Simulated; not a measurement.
**A computed series for Ag: response to strain**

Start from Ag in the fcc (Cu type) structure (space group Fm-3m, No. 225; a = 4.104 Å; relaxed with 0.1 eV smearing). Axes: x, y, z lie along the cube axes.

Strains are applied to the cell and any free atomic positions relax; under biaxial strain the out-of-plane vector relaxes too.

Method: r2SCAN, PAW, 500 eV (spin-orbit coupling left out).

Candidates:
(a) biaxial strain −1.67 %, plane normal [111], relaxed out of plane
(b) biaxial strain −1.25 %, plane normal [111], relaxed out of plane
(c) biaxial strain −2.50 %, plane normal [111], relaxed out of plane
(d) biaxial strain −0.83 %, plane normal [111], relaxed out of plane

Task: Order them by out-of-plane strain, lowest first.

Result: (d) biaxial strain −0.83 %, plane normal [111], relaxed out of plane (+0.74 %), (b) biaxial strain −1.25 %, plane normal [111], relaxed out of plane (+1.11 %), (a) biaxial strain −1.67 %, plane normal [111], relaxed out of plane (+1.48 %), (c) biaxial strain −2.50 %, plane normal [111], relaxed out of plane (+2.23 %)

Whether these cells are dynamically stable was not tested.
